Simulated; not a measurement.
**Effect of biaxial strain −2.90 %, plane normal [001], relaxed out of plane on CdS**

Take CdS in the zinc blende structure (space group F-43m, No. 216; a = 5.9271 Å) as the base. Axes: x, y, z lie along the cube axes.

It is then changed as follows: compressive biaxial strain of 2.90 % in the plane normal to [001], as in epitaxy on a mismatched substrate; the out-of-plane cell vector and the atoms relax.

All numbers come from an electronic-structure code, PBE, PAW, cutoff 420 eV, no spin-orbit coupling, earlier PAW set. k-mesh 10×10×10 (Γ-centred); smearing 0.05 eV (Fermi–Dirac).

```csv
quantity,base,changed,shift
volume per atom,26.03 Å³,25.52 Å³,-0.51 Å³
space group,F-43m (No. 216),I-4m2 (No. 119),–
shortest interatomic distance,2.567 Å,2.552 Å,-0.0142 Å
energy relative to the base (free energy F),0 meV/atom,+6.9 meV/atom,+6.9 meV/atom
"pressure (mean of the normal stresses, compression positive)",0.0 kbar,9.9 kbar,+9.9 kbar
band gap,1.04 eV,1.00 eV,-0.04 eV
gap character,direct at Γ,direct at Γ,–
electron mass,0.12 mₑ (at Γ),"0.13 mₑ out of plane, 0.12 mₑ in plane (at Γ)",–
"valence-band top at Γ (three highest levels, from the VBM)","0.00, 0.00, 0.00 eV","0.00, 0.00, -0.23 eV",–
out-of-plane strain,–,+3.98 %,–
ratio −ε⊥/ε∥,–,1.37,–
mean in-plane stress (compression positive),–,+1.5 GPa,–
```

Effective masses come from finite differences of ±0.01 Å⁻¹. No phonon test of stability was made. k-point labels follow each cell's own Brillouin zone.
